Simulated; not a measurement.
Point defect H interstitial started on O in ferroelectric LiNbO3

The numbers are results of PBE, PAW (plane waves to 420 eV), not measurements. A 2×2×1 supercell of 120 sites was used; the energies come from a 2×2×2 Γ-centred sampling of its zone. Site at the start: bound to O, open side. Charged cells carry a point-charge image correction with potential alignment at far atoms. Dielectric constants: PBE linear response of the host. Host gap at this level: 3.53 eV. Finite-size and sampling errors can reach tenths of an eV here. The semilocal functional narrows the gap, so deep levels can fall outside it. Spin–orbit coupling is left out. Each state is the lowest found from its start.

Formation energies E_f are given with the Fermi level at the valence-band maximum. Chemical conditions: O-rich (Δμ(H) = -1.25 eV, bounded by Li2O2 (P6_3/mmc), H2O molecule; only phases computed here count, gases as isolated molecules at 0 K). Reference phases: H: H2 molecule in a box.

The name describes the start; the neighbours show where the atoms ended.

Charges from +1 to −1 were run; one beyond them could lie lower near a band edge.

```tsv
charge	moment (μB)	point group	largest move off a lattice site (Å)	neighbours of the last H atom of the defect at the end (Å)	image correction with alignment (eV)	E_f, O-rich (eV)
+1	not spin-polarised	C1	0.27	O 1.00, O 1.73, Li 1.99	0.03	-0.99
0	1.0	C1	0.30	O 1.00, O 1.73, Li 2.00	0.00	2.37
−1†	not spin-polarised	–	0.30	O 1.00, O 1.75, Li 1.99, O 2.33	-0.01	–
```

† Not settled in this cell, so no level is given: charge −1: a level filled in part, carriers not clearly localised.

Point groups are those of the whole cell at tolerances of 0.03 and 0.1 Å ("near" where only the looser one holds); none is given for unsettled states.

Transition levels above the valence-band maximum: ε(+1/0) = 3.37 eV. With a charge missing or unsettled, these needn't be thermodynamic levels.

Flagged in the runs: a host whose relaxation on this sampling wasn't shown to rest, a strain field that reaches the edge of the cell.
